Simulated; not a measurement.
# A computed series for BeSe: response to strain

Start from BeSe in the zinc blende structure (space group F-43m, No. 216).

```
BeSe
1.0
    0.00000     2.58878     2.58878
    2.58878     0.00000     2.58878
    2.58878     2.58878     0.00000
Be Se
1 1
Direct
  0.00000   0.00000   0.00000
  0.25000   0.25000   0.25000
```

Cartesian axes are those of the cell as printed.

Strains are applied to the cell and any free atomic positions relax; under biaxial strain the out-of-plane vector relaxes too.

Calculations: Kohn–Sham DFT with the PBE functional, run with PAW and 420 eV plane waves, no spin-orbit coupling.

Candidates:
(a) biaxial strain −0.83 %, plane normal [111], relaxed out of plane
(b) biaxial strain −1.25 %, plane normal [111], relaxed out of plane
(c) biaxial strain −1.67 %, plane normal [111], relaxed out of plane

Question: Order them by out-of-plane strain, lowest first.

Answer: (a) biaxial strain −0.83 %, plane normal [111], relaxed out of plane (+0.32 %), (b) biaxial strain −1.25 %, plane normal [111], relaxed out of plane (+0.49 %), (c) biaxial strain −1.67 %, plane normal [111], relaxed out of plane (+0.65 %)

No phonon test of stability was made.
